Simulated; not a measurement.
# Converging the plane-wave cutoff: CdSe (P3m1, 4 atoms in the cell)

```yaml
crystal:
  lattice:
    - [2.14355, -3.71274, 0.00000]
    - [2.14355, 3.71274, 0.00000]
    - [0.00000, 0.00000, 6.98897]
  atoms:
    - { symbol: Cd, position: [0.66667, 0.33333, 0.50715] }
    - { symbol: Cd, position: [0.33333, 0.66667, 0.00000] }
    - { symbol: Se, position: [0.66667, 0.33333, 0.87600] }
    - { symbol: Se, position: [0.33333, 0.66667, 0.37600] }
```

Computed with PBEsol, default PAW files made with PBE (plane waves).

Base settings: basis.ecutwfc = 420 eV; kpoints.mp_grid.grid = 6 6 3; hamiltonian.xc = pbesol; hamiltonian.pseudopotentials = {kind: paw} (the program's default PAW files); scf.occupations.method = fermi_dirac; scf.occupations.width = 0.05 eV.

The second cell is the first with its lattice scaled by 0.98.

The mesh stays at the base's, so the ladder's end is converged at best in this setting alone.

The first pressure column holds the program's estimate of the finite-basis (Pulay) stress, which hides part of the cutoff error; the other is without it.

Only quantities that move along the ladder and can be compared are tabulated.

The count of work is k-points × plane waves × bands × iterations; it is no time. 

The starting cell has typed, rounded lattice constants, without a prior relaxation at this level. Its lattice was rescaled by up to half a per cent. One atom was moved a little off its site on purpose.

```tsv
basis.ecutwfc	free energy less the last step's (meV/atom)	energy of the compressed cell less the first (meV/atom)	pressure (GPa)	pressure without the Pulay estimate (GPa)	largest difference of a force vector from the last step's (eV/Å)	count of work / last
145 eV	56529.67	-102.07	8.92	-1067.08	0.286	0.080
170 eV	23699.66	52.82	-1.90	-548.76	0.112	0.091
190 eV	11437.29	140.30	-1.18	-309.73	0.081	0.094
210 eV	5302.02	98.30	1.60	-168.00	0.033	0.11
230 eV	2385.58	-4.08	0.41	-88.17	0.071	0.13
250 eV	987.00	35.69	0.37	-42.43	0.039	0.14
295 eV	105.55	22.04	0.77	-5.95	0.006	0.16
335 eV	8.78	25.30	0.65	-0.05	0.001	0.19
380 eV	1.77	25.03	0.65	0.63	0.000	0.22
420 eV	1.31	25.01	0.65	0.62	0.000	0.27
460 eV	0.69	25.02	0.64	0.62	0.000	0.31
505 eV	0.37	25.00	0.64	0.64	0.000	0.35
565 eV	0.26	25.00	0.64	0.64	0.000	0.42
630 eV	0.14	25.00	0.64	0.64	0.000	0.56
735 eV	0.06	24.99	0.64	0.64	0.000	0.72
840 eV	0.02	24.99	0.64	0.64	0.000	0.76
1010 eV	0.00	24.99	0.64	0.64	0.000	1.0
```

Coarsest basis.ecutwfc that holds the forces within 0.01 eV/Å of the last step, with all finer ones: 295 eV, at 0.16 of the last step's count of work; the step before is off by 0.039 eV/Å.

Coarsest basis.ecutwfc that holds the pressure within 0.1 GPa of the last step, with all finer ones: 335 eV, at 0.19 of the last step's count of work; the step before is off by 0.13 GPa.

Coarsest basis.ecutwfc that holds the energy of the compressed cell less the first within 0.5 meV/atom of the last step, with all finer ones: 335 eV, at 0.19 of the last step's count of work; the step before is off by 3.0 meV/atom.

The energy difference between the two cells stays within 1 meV/atom of the last step's from 335 eV on, the total only from 460 eV on: much of the error is common to both cells and cancels.

At the lowest cutoff the pressure without the Pulay estimate lies 1070 GPa under the last step's, the usual sign of Pulay stress in an incomplete plane-wave basis.

Keys are those of the program.
